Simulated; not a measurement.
## CH3 on the 1x1 (100) surface of fcc Cu, one in a 2x2 cell, started at the site 'hollow Cu-Cu-Cu-Cu over Cu at depth 1.8 Å'

Calculation: PBE (plane waves to 420 eV, PAW).

Slab: 20 atoms, 5.3 Å thick at the start under the adsorbate (thin: gaps and levels are the slab's own); k 6x6x1, smearing 0.1 eV, dipole-corrected; 8 atoms held, the rest relaxed; start symmetry kept, larger cells not searched; spin-polarised, no spin-orbit, no U, no dispersion correction. The starting moment vanished. At the end it is bonded to 2 Cu. In PBE it is, or lies within 0.03 eV of, the lowest of the starts that converged.

* **adsorption energy against CH4(g) − ½ H2(g)**: 1.01 eV
* **work function of the top face**: 3.98 eV
* **change of the work function**: -0.57 eV
* **change of the step from the bottom to the top vacuum level, against the clean slab**: -0.53 eV
* **energy released by relaxation**: 0.86 eV
* **height of the binding atom over the mean of the host atoms within 0.3 Å of the top one**: 1.826 Å
* **magnetic moment of the cell**: 0.00 μB
* **nearest host atoms of the binding atom**: Cu at 2.13 Å, Cu at 2.13 Å, Cu at 3.39 Å
* **largest move of a host atom**: 0.12 Å
* **note**: in the relaxation the adsorbate left its starting site by 1.2 Å
* **cost**: around 90 core-minutes (rough)

A negative adsorption energy means that the adsorbate is more stable on the surface than in its reference.
